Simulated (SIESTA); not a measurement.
SIESTA run on Li2Ga (Cmcm, 6 atoms in the cell): self-consistent single point.

Method of the run: GGA PBEsol, numerical atomic orbitals DZP, PseudoDojo PBEsol standard norm-conserving potentials (rewritten from UPF to PSML) run with SIESTA.

```xyz
6
Lattice="2.2119 -4.6041 0.0000 2.2119 4.6041 0.0000 0.0000 0.0000 4.2488" Properties=species:S:1:pos:R:3 pbc="T T T"
Li     2.2119     0.7542     1.0622
Li     2.2119    -0.7542     3.1866
Li     2.2119     2.3891     3.1866
Li     2.2119    -2.3891     1.0622
Ga     2.2119     3.8911     1.0622
Ga     2.2119    -3.8911     3.1866
```

Reference input (self-consistent single point, DFT, LDA PW92, numerical atomic orbitals DZP, PseudoDojo LDA standard norm-conserving potentials (rewritten from UPF to PSML)): XC.functional = LDA; XC.authors = PW92; potentials = PseudoDojo LDA standard; PAO.BasisSize = DZP; PAO.EnergyShift = 0.005 Ry; MeshCutoff = 350 Ry; kgrid.MonkhorstPack = 6 6 5; OccupationFunction = FD; ElectronicTemperature = 100 meV; PAO.Polarization.NonPerturbative = true; MaxSCFIterations = 150; SCF.Mixer.Method = Pulay. This run's input differs from it in these lines:

```diff
@@ -1,2 +1,2 @@
-# files in the folder: Li.psml Ga.psml (PseudoDojo LDA standard)
+# files in the folder: Li.psml Ga.psml (PseudoDojo PBEsol standard)
 SystemName  Li2Ga
@@ -26,4 +26,4 @@
 
-XC.functional                LDA
-XC.authors                   PW92
+XC.functional                GGA
+XC.authors                   PBEsol
 PAO.BasisSize                DZP
```

The program printed (abridged):

```
        iscf     Eharris(eV)        E_KS(eV)     FreeEng(eV)     dDmax    Ef(eV) dHmax(eV)
   scf:    1    -4909.594745    -4933.622892    -4933.670546  0.852472 -7.608127  4.966962
   scf:    2    -4934.547272    -4934.123963    -4934.172861  0.263754 -7.702871  3.053127
   scf:    3    -4934.478745    -4934.356313    -4934.404095  0.315916 -7.822657  0.559439
   scf:    4    -4934.370690    -4934.364907    -4934.413466  0.103931 -7.844058  0.125349
   scf:    5    -4934.364979    -4934.365327    -4934.414114  0.014252 -7.832471  0.093911
   scf:    6    -4934.365786    -4934.365614    -4934.414373  0.011726 -7.834651  0.006870
   scf:    7    -4934.365645    -4934.365630    -4934.414374  0.000780 -7.835104  0.007305
   scf:    8    -4934.365632    -4934.365631    -4934.414375  0.000543 -7.834930  0.002925
   scf:    9    -4934.365630    -4934.365631    -4934.414376  0.000368 -7.834894  0.000069
   scf:   10    -4934.365631    -4934.365631    -4934.414376  0.000007 -7.834898  0.000021
SCF Convergence by DM+H criterion
max |DM_out - DM_in|         :     0.0000071496
max |H_out - H_in|      (eV) :     0.0000214189
SCF cycle converged after 10 iterations

Using DM_out to compute the final energy and forces

siesta: E_KS(eV) =            -4934.3656

siesta: E_KS - E_eggbox =     -4934.3656

siesta: Atomic forces (eV/Ang):
     1    0.000000    0.193004   -0.000000
     2    0.000000   -0.193004   -0.000000
     3   -0.000000   -0.034488   -0.000000
     4    0.000000    0.034488   -0.000000
     5   -0.000000   -0.280294    0.000000
     6    0.000000    0.280294   -0.000000
   Tot    0.000000    0.000000   -0.000000
   Max    0.280294
   Res    0.114020    sqrt( Sum f_i^2 / 3N )
   Max    0.280294    constrained

   [... lines left out ...]
siesta: FreeEng =     -4934.414376
siesta: Cell volume =         86.538152 Ang**3
siesta:          20.77468262         33.45661612  kBar
   [... lines left out ...]
              2.004   1.997   2.002   2.009   2.006  -0.015  -0.052  -0.009

             -0.038  -0.027

mulliken: Qtot =       38.000

Mulliken Atomic Populations:
Atom #   charge [q] valence [e]  Species
     1    -0.099238    3.099238  Li
     2    -0.099238    3.099238  Li
     3    -0.176365    3.176365  Li
     4    -0.176365    3.176365  Li
     5     0.275603   12.724397  Ga
     6     0.275603   12.724397  Ga
 Total    -0.000000
```

The run converged in 10 iterations. Against the reference run the pressure goes from -0.28 to 2.08 GPa and the largest force goes from 0.219 to 0.280 eV/Å.

The starting cell comes from a database of computed structures (which also holds hypothetical and non-ambient phases and stackings), without a prior relaxation at this level. Its lattice was rescaled by a random factor within 2.5 % of one. Values carry the incompleteness of an atom-centred basis. The Mulliken charges (Li negative, Ga positive) don't show the real direction of charge transfer: Li is the more electropositive element, and its diffuse orbitals are credited with electrons that sit near Ga.

Cost on one core of a shared machine: roughly 90 s.
